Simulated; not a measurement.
**Planar faults of Pb**

In-plane lattice held at the perfect crystal's; energies per fault against the perfect crystal. Materials are held in the type named, stable or not.

These are PBE (plane waves to 420 eV, PAW) values and carry that method's errors. Spin–orbit coupling is left out, though it is strong in Pb and could shift these small energies.

| fault | layers in the cell | energy (mJ/m²) | excess height (Å) |
|---|---|---|---|
| extrinsic fault in 3C | 10 | 50 | +0.02 |
| E fault in 2H | 11 | -60 | -0.03 |
| I1 fault in 2H | 12 | -10 | -0.02 |
| I2 fault in 2H | 14 | -45 | -0.03 |
| intrinsic fault in 3C | 8 | 50 | +0.01 |
| twin boundary in 3C | 12 | [?] | 0.00 |

Q: What belongs in the gaps?

A: 
- twin boundary in 3C, energy (mJ/m²): 20
